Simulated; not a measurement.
**ZnSiP2: biaxial strain −2.84 %, plane normal [001], relaxed out of plane**

Base system: ZnSiP$_{2}$ in the chalcopyrite structure (space group I-42d, No. 122; a = 5.419 Å, c = 10.539 Å). Axes: x, y, z lie along a, b, c of the conventional cell.

Now apply this change: biaxial strain −2.84 %, plane normal [001], relaxed out of plane (Cartesian); in-plane vectors clamped, the third vector and the atoms free.

Calculations: unnamed code, PBE, PAW, cutoff 420 eV, no spin-orbit coupling. k-mesh 9×9×9 (Γ-centred); smearing 0.05 eV (Fermi–Dirac).

The volume per atom drops by 0.62 Å³ to 18.72 Å³ and the space group stays I-42d (No. 122). The shortest interatomic distance decreases by 0.017 Å, from 2.272 Å to 2.255 Å and the energy goes up by 14 meV/atom. The pressure (mean of the normal stresses, compression positive) goes from zero to 2.84 GPa and the band gap falls by 0.064 eV to 1.29 eV. The gap character changes from direct at Γ to indirect, Γ → M–S (33 % along) and the smallest direct gap rises by 0.198 eV, from 1.36 eV to 1.55 eV. The width of the top valence band shrinks by 0.025 eV, from 1.19 eV to 1.16 eV and the valence-band top at Γ (three highest levels, from the VBM) goes from 0.00, -0.13, -0.13 eV to 0.00, 0.00, -0.14 eV. The out-of-plane strain amounts to +2.55 % and the ratio −ε⊥/ε∥ amounts to 0.90. The mean in-plane stress (compression positive) amounts to +4.3 GPa.

Final structure (turned so that z lies along the plane normal):

```xyz
8
Lattice="5.2648 0.0000 0.0000 0.0000 5.2648 0.0000 2.6324 -2.6324 5.4042" Properties=species:S:1:pos:R:3 pbc="T T T"
Zn     2.6324     0.0000     2.7021
Zn     0.0000     0.0000     0.0000
Si     5.2648     2.6324     2.7021
Si     2.6324     2.6324     0.0000
P      4.0286     1.3162     4.0532
P      6.5010    -1.3162     4.0532
P      1.3162     1.3962     1.3511
P      3.9486     3.8686     1.3511
```

Stability against distortions was not tested.
